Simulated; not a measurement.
A computed series for SiSe2: response to strain

Base system: SiSe2 (space group Ibam, No. 72; a = 6.241 Å, b = 9.999 Å, c = 5.878 Å; made of chains). Axes: x, y, z lie along a, b, c of the conventional cell.

Strains are applied to the cell and any free atomic positions relax; under biaxial strain the out-of-plane vector relaxes too.

The values are results of Kohn–Sham DFT with the r2SCAN functional, run with PAW and 500 eV plane waves, no spin-orbit coupling, not measurements.

Candidates:
(a) strain tensor (xx, yy, zz, yz, xz, xy) = (+1.14, +0.56, +1.01, +0.93, +0.23, +0.10) %
(b) biaxial strain −1.25 %, plane normal [001], relaxed out of plane
(c) biaxial strain −4.58 %, plane normal [001], relaxed out of plane

Notes on the quantities. energy relative to the base: free energy F.

Task: Order them by energy relative to the base, lowest first.

Result: (b) biaxial strain −1.25 %, plane normal [001], relaxed out of plane (+0.4 meV/atom), (a) strain tensor (xx, yy, zz, yz, xz, xy) = (+1.14, +0.56, +1.01, +0.93, +0.23, +0.10) % (+1.1 meV/atom), (c) biaxial strain −4.58 %, plane normal [001], relaxed out of plane (+6.8 meV/atom)

A biaxial case was relaxed in a doubled cell and then solved in the primitive one. Stability against distortions was not tested. The final runs are not spin-polarised. No dispersion term is included, though the crystal is made of layers, chains or molecules, so its spacings can come out too wide.
